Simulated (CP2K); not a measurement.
CP2K run on Pd (Fm-3m, 1 atom in the cell): self-consistent single point.

Level of theory: PBE, GPW, DZVP-MOLOPT-SR-GTH basis, GTH-PBE potentials (GTH_POTENTIALS) (CP2K).

```
Pd
1.0
    2.75890     0.00000     0.00000
    1.37945     2.38928     0.00000
    1.37945     0.79643     2.25263
Pd
1
Cartesian
  0.00000   0.00000   0.00000
```

Reference input (self-consistent single point, DFT PBE, GPW, DZVP-MOLOPT-SR-GTH basis, GTH-PBE potentials (GTH_POTENTIALS)): CUTOFF = 500 Ry; REL_CUTOFF = 50 Ry; SMEAR/METHOD = FERMI_DIRAC; ELECTRONIC_TEMPERATURE = 1160.45 K; KPOINTS/SCHEME = MONKHORST-PACK 7 7 7; XC_FUNCTIONAL = PBE; Pd/BASIS_SET = DZVP-MOLOPT-SR-GTH-q18; Pd/POTENTIAL = GTH-PBE-q18; METHOD = GPW; EPS_DEFAULT = 1e-10; NGRIDS = 5; SCF_GUESS = ATOMIC. This run's input differs from it in these lines:

```diff
@@ -40,3 +40,3 @@
     &KPOINTS
-      SCHEME MONKHORST-PACK 7 7 7
+      SCHEME MONKHORST-PACK 12 12 12
     &END KPOINTS
```

Output (repeated stretches shortened):

```
 SCF WAVEFUNCTION OPTIMIZATION

  Step     Update method      Time    Convergence         Total energy    Change
     1 NoMix/Diag. 0.30E+00      -     0.33625724      -127.4452231743 -1.27E+02
     2 Broy./Diag. 0.30E+00      -     0.07720118      -129.6129387159 -2.17E+00
     3 Broy./Diag. 0.30E+00      -     0.11723523      -128.2940767415  1.32E+00
     4 Broy./Diag. 0.30E+00      -     0.00800878      -127.2178840828  1.08E+00
     5 Broy./Diag. 0.30E+00      -     0.00538115      -127.3072213342 -8.93E-02
     6 Broy./Diag. 0.30E+00      -     0.00051966      -127.2590601237  4.82E-02
   [... 3 lines left out ...]
    10 Broy./Diag. 0.30E+00      -     0.00003479      -127.2559009238  1.28E-04
    11 Broy./Diag. 0.30E+00      -     0.00000195      -127.2561003033 -1.99E-04
    12 Broy./Diag. 0.30E+00      -     0.00000121      -127.2561021616 -1.86E-06
    13 Broy./Diag. 0.30E+00      -     0.00000008      -127.2561050017 -2.84E-06
  *** SCF run converged in    13 steps ***

  Overlap energy of the core charge distribution:               0.00000000000000
  Self energy of the core charge distribution:               -222.92368910911350
  Core Hamiltonian energy:                                     52.84245206354276
  Hartree energy:                                              55.46422548850097
  Exchange-correlation energy:                                -12.63679178578151
  Electronic entropic energy:                                  -0.00230165916633
  Fermi energy:                                                 0.54296643406292

  Total energy:                                              -127.25610500166680
  Total energy (extrapolated to T->0):                       -127.25495417208363

                     Mulliken Population Analysis

   [... lines left out ...]

 STRESS| Analytical stress tensor [bar]
 STRESS|                        x                   y                   z
 STRESS|      x        8.00133808112E+04  -7.95003132292E+02  -5.62152727539E+02
 STRESS|      y       -7.95003132292E+02   8.09311010145E+04  -3.24465879266E+02
 STRESS|      z       -5.62152727539E+02  -3.24465879266E+02   8.11605712651E+04
 STRESS| 1/3 Trace                                             8.07016843636E+04
```

The run converged in 13 iterations. Against the reference run the free energy rises by 12.3 meV/atom and the pressure goes from 8.54 to 8.07 GPa. The even 12 12 12 mesh is shifted off Γ, unlike the odd 7 7 7 one, and in the primitive fcc cell it breaks the cubic symmetry: the unequal diagonal stresses and the shear terms above are artefacts of the mesh.

The starting cell has typed, rounded lattice constants, without a prior relaxation at this level. Its lattice was rescaled by up to half a per cent. Spin polarisation is off. Values carry the incompleteness of an atom-centred basis.

Cost on one core of a shared machine: roughly 2 min.
